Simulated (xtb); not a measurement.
xtb 6.7.1, GFN2-xTB: Cc1csc(-c2ccc(-c3cc4cc5sccc5cc4s3)s2)c1, 35 atoms. The geometry is a generated start, not checked to be a minimum at this level.

```yaml
method: GFN2-xTB
"--acc": 1 (default)
"--etemp (K)": 300 (default)
detailed input (--input): "none: ANC optimiser, Lindh (1995) Hessian, microcycle=20, maxdispl=1.0, hlow=0.01 (default)"
basis_functions: 128
valence_electrons: 112
```

The structure is relaxed from this start with --opt LEVEL for the levels crude, sloppy, loose, lax, normal, tight, vtight, extreme, once each. Up to the end of the extreme run atoms move by at most 0.70 Å along an axis.

Choose the cheapest level whose final energy lies within 1 meV of that of extreme.

tight: 41 cycles against 68, ending 0.54 meV above.

| level | cycles | energy above the extreme run (meV) | gradient norm (eV/Å) |
|---|---|---|---|
| crude | 4 | 16 | 0.30 |
| sloppy | 6 | 12 | 0.15 |
| loose | 6 | 12 | 0.15 |
| lax | 11 | 5.9 | 0.086 |
| normal | 23 | 2.1 | 0.030 |
| tight | 41 | 0.54 | 0.0083 |
| vtight | 68 | under 0.01 | 0.0036 |
| extreme | 68 | — | 0.0036 |
